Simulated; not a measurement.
For tetragonal perovskite PbTiO₃, PBEsol (plane waves, PAW) gives:

| Item | Result |
|---|---|
| lattice constant a | 3.860 Å |
| c axis length | 4.263 Å |
| band gap at the measured cell (atoms relaxed with PBEsol) | 1.69 eV |

Problem. What does r²SCAN+SOC (PAW) give for the same quantities?

Solution. 
- lattice constant a: 3.840 Å (falls by 0.5 %)
- lattice parameter c: 4.505 Å (increases by 5.7 %)
- band gap at the measured cell (atoms relaxed with PBEsol): 2.02 eV (rises by 0.33 eV)

For comparison: lattice constant a 3.88 Å (measured, 0 K, extrapolated to 0 K; as tabulated in Zhang et al. (2017), arXiv:1702.04817); lattice parameter c 4.155 Å (measured, 0 K, extrapolated to 0 K; as tabulated in Zhang et al. (2017), arXiv:1702.04817).

Changes are worked out from the printed values.

Unless a cell is named, each level is at its own relaxed cell (PBEsol 12.70, r²SCAN+SOC 13.29 Å³/atom).

Levels without +SOC leave out spin–orbit coupling, which shifts energies and cells of such heavy elements.

Spin–orbit coupling is included only where a level's name says +SOC; with heavier elements it mostly lowers gaps and can invert bands. Density-functional gaps are differences of (generalised) Kohn–Sham levels.

The program's density-functional and Hartree–Fock values are scalar-relativistic unless marked +SOC, with PAW data made under PBE.
